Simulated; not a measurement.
The parent structure is Zn in the hcp (Mg type) structure (space group P6_3/mmc, No. 194; a = 2.623 Å, c = 5.189 Å). Axes: x lies along a and z along c of the hexagonal cell.

The values are results of PBE/PAW, no SOC, not measurements.

One change was made to it: a slab was cut normal to z, with its in-plane cell held at the bulk's, so in-plane distances could not relax. Results:

| quantity | base | after |
|---|---|---|
| layer's space group (with vacuum) | – | P6/mmm (No. 191) |
| excess energy per area of both faces (slab less bulk energy over the cell's area: twice a surface energy) | – | 0.86 J/m² |
| shortest interatomic distance | 262.3 pm | 262.3 pm |
| band gap | zero | zero |

Which of these changes matches the shifts?
(A) 1 layer
(B) 4 layers
(C) 7 layers
(D) 2 layers
(E) 3 layers

A, 1 layer. For comparison, the excess energy per area of both faces in the other runs: 3 layers gives 0.6 J/m²; 2 layers gives 0.69 J/m²; 4 layers gives 0.6 J/m²; 7 layers gives 0.6 J/m².

Slab and bulk use different k-meshes, which limits the precision of the excess energy. Relaxations can't break the symmetry they start with, and stability was not tested.
